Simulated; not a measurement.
Defect: S vacancy in monolayer GaS, neutral cell. Method: PBE, PAW (plane waves to 420 eV).

36-site cell at the relaxed PBE lattice, the Γ point alone, smearing 0.01 eV, spin-restricted, no finite-size correction. Static, classical nuclei. The charge state is imposed; whether it is stable for some Fermi level was not computed. Forms of the defect that were not tried may lie lower.

Barriers: single points on a 2×2×1 k-point mesh through Γ at the bands' geometries (they differ from the bands' own by up to 0.27 eV, and are uncertain by about as much).

The step: one S atom jumps into the vacancy from a nearby S site. Atoms about the jump, Cartesian Å from the middle of the jump, before and after:

```tsv
atom	x0	y0	z0	x1	y1	z1
S1	-1.74	0.00	0.00	1.74	0.00	0.00
Ga2	0.15	0.95	-1.08	-0.15	0.95	-1.08
Ga3	-1.81	-2.10	-1.05	-1.82	-1.92	-1.08
Ga4	1.82	-1.93	-1.08	1.81	-2.10	-1.05
S5	0.05	-3.09	0.00	-0.05	-3.09	0.00
```

**Question.** Where do these atoms stand at the saddle point, and how high is it?

**Answer.** 
```
atom      x      y      z
----  -----  -----  -----
S1    -0.01  -0.40   0.02
Ga2   -0.02   1.39  -1.30
Ga3   -1.65  -2.01  -0.98
Ga4    1.65  -2.00  -0.98
S5     0.00  -3.43  -0.01
```
It lies 1.79 eV above the start and 1.79 eV above the end. The saddle point's order was not checked, and it lies on a symmetry element of the cell, where a band can be held.
